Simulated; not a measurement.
**Response to strain in NaI**

Base system: NaI in the rock salt structure (space group Fm-3m, No. 225).

```
CELL_PARAMETERS angstrom
      0.00000     3.20105     3.20105
      3.20105     0.00000     3.20105
      3.20105     3.20105     0.00000
ATOMIC_POSITIONS crystal
  Na 0.00000 0.00000 0.00000
  I  0.50000 0.50000 0.50000
```

Cartesian axes are those of the cell as printed.

Strains are applied to the cell and any free atomic positions relax; under biaxial strain the out-of-plane vector relaxes too.

Calculations: Kohn–Sham DFT with the PBEsol functional, run with PAW and 420 eV plane waves, without spin-orbit coupling.

```json
[
 {"biaxial strain, plane normal [001], relaxed out of plane (%)": "0", "out-of-plane strain (%)": "0.00"},
 {"biaxial strain, plane normal [001], relaxed out of plane (%)": "0.5", "out-of-plane strain (%)": "-0.19"},
 {"biaxial strain, plane normal [001], relaxed out of plane (%)": "1", "out-of-plane strain (%)": "-0.39"},
 {"biaxial strain, plane normal [001], relaxed out of plane (%)": "1.5", "out-of-plane strain (%)": "-0.60"},
 {"biaxial strain, plane normal [001], relaxed out of plane (%)": "2", "out-of-plane strain (%)": "?"},
 {"biaxial strain, plane normal [001], relaxed out of plane (%)": "2.5", "out-of-plane strain (%)": "-0.99"},
 {"biaxial strain, plane normal [001], relaxed out of plane (%)": "3", "out-of-plane strain (%)": "-1.19"}
]
```

### Question
Fit ε⊥ = −νε + γε² (strains in %) to the rows shown and predict the withheld row.

### Answer
Least squares on the printed values gives ν = 0.39 (the biaxial Poisson response) and γ = -0.001 (largest residual 0.01 %); this predicts -0.79 %, and the run gives -0.80 %, in agreement.

No phonon test of stability was made.
